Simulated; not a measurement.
The starting structures come from a database of crystals and need not be the phases stable at ambient conditions.

 Where the default PAW files enter, the runs use the earlier of the program's two default sets.

By PBEsol, the system below comes out a metal.

The ballistic (Sharvin) conductance counts the channels at the Fermi level: G/A = (e²/h) × channels of both spins per area.

Consider the following.

```
AlCr2C
1.0
    2.88160     0.00000     0.00000
   -1.44080     2.49554     0.00000
    0.00000     0.00000    12.85340
Al Cr C
2 4 2
Cartesian
  1.44080   0.83185   3.21335
  0.00000   1.66369   9.64005
  0.00000   1.66369   5.33339
  1.44080   0.83185   7.52001
  1.44080   0.83185  11.76009
  0.00000   1.66369   1.09331
  0.00000   0.00000   6.42670
  0.00000   0.00000   0.00000
```

Space group of this cell: P6_3/mmc. The cell is strained (all lengths scaled by 1.02); by PBEsol its mean pressure is -15.0 GPa.

The current flows along the normal of the first two printed cell vectors, the (001) plane of the conventional cell. The run is non-magnetic (no spin polarisation), though chromium could carry moments here, and has no spin-orbit coupling; the value is a mean over 0.1 eV about the Fermi level.

**Question.** Predict the ballistic conductance per area from PBEsol.

**Answer.** 0.39 × 10¹⁵ S/m² for both spins.
